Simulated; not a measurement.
Results of HSE06 (PAW) for BBi (model structure, started from the WC type, P-6m2, No. 187, 2 atoms in the cell).

Input file:

Input:
```yaml
crystal:
  lattice:
    - [3.574526245, 0.0, 0.0]
    - [-1.7872631225, 3.0956305346, 0.0]
    - [0.0, 0.0, 3.3381703135]
  atoms:
    - { symbol: B, position: [0.0, 0.0, 0.0] }
    - { symbol: Bi, position: [0.6666666667, 0.3333333333, 0.5] }
basis:
  ecutwfc: 460
  ecutrho_ratio: 4
  xc_grid: 2
kpoints:
  mp_grid: { grid: [9, 9, 8] }
hamiltonian:
  xc: hse06
  dispersion: none
  pseudopotentials: { kind: paw }
scf:
  occupations: { method: fermi_dirac, width: 0.05 }
  convergence: { dr2_threshold: 0.0000000002 }
output:
  forces: true
  stress: true
  eigenvalues: true
```

Q: How many irreducible k-points, plane waves at Γ does the program set up, and what pressure does the run end with?

A: 60 irreducible k-points, 851 plane waves at Γ; P = 0.97 GPa, so the cell is compressed on average and its volume would grow at this level.

From the output:

```
WARN output.stress: scf.exx.energy_threshold = 1e-6 eV is looser than the 2e-8 eV advised for a stress under a hybrid functional (1e-8 eV for each atom of the …
Crystal: 2 atoms, lattice volume = 36.938 Å³
Basis set: ecut = 460 eV, 851 PW (Γ), exchange–correlation on 54×54×48 points (8 copies of the dense FFT grid, shifted against one another)
Bands: 13, of which v1, the nominal top of the filled ones, is band 9 counted from 1 (8 counted from 0)
Symmetry: 12 space group operations
Space group: P-6m2 (ITA 187), of the structure as read, at distance tolerance 3.3e-5 Å
k-points: 60 of 648 (time reversal used)
SCF iter   1: F=—  HF=-12549.730659 eV  |F-HF|=—  |Δ(HF+E_count)|=         —  Δρ=2.38e-3  dr2=1.66e-3
SCF iter   2: F=—  HF=-12549.731716 eV  |F-HF|=—  |Δ(HF+E_count)|=   1.06e-3  Δρ=1.52e-3  dr2=7.99e-4
  ...
SCF 1 converged in 7 iterations: F = -12549.731894 eV  dr2 = 1.01e-10
Crystal: 2 atoms, lattice volume = 36.938 Å³
Initial density: handed on by an earlier stage of this run
Crystal: 2 atoms, lattice volume = 36.938 Å³
SCF iter   4: F=—  HF=-12553.371889 eV  |F-HF|=—  |Δ(HF+E_count)|=   2.37e-9  Δρ=6.20e-7  dr2=3.05e-10
SCF iter   5: F=-12553.371889 eV  HF=-12553.371889 eV  |F-HF|=2.18e-11  |Δ(HF+E_count)|=   1.40e-9  Δρ=3.88e-7  dr2=4.98e-11
SCF 3 converged in 5 iterations: F = -12553.371889 eV  dr2 = 4.98e-11
Free energy (F): -12553.371889 eV
Internal energy: -12553.364875 eV  (E = F + TS)
E sigma→0 (E₀):  -12553.368382 eV
Fermi energy:    11.848778 eV
--- Forces (eV/Å), atoms counted from 1 ---
  atom   1  B     -0.00000000     0.00000000     0.00000000
  atom   2  Bi     0.00000000    -0.00000000     0.00000000
--- Stress (GPa, compression-positive) ---
        1.362984       0.000000       0.000000
       -0.000000       1.362984       0.000000
        0.000000       0.000000       0.178750
  P = ⅓ Tr σ = 0.9682 GPa (9.682 kbar)
```

The PAW data were made under PBE.

Note: the run warned that the count of filled bands differs between k points. Note: HSE06 gives a metal here, with no gap on this mesh. Note: the relaxation could raise the start's symmetry but not lower it, so the cell can be a saddle point. Note: cell and atoms aren't relaxed at this level (pressure 1.0 GPa).

A model structure was made by putting elements into a prototype or built by hand; it is no filed structure, need not be a known phase, and can be a saddle point held by its symmetry.
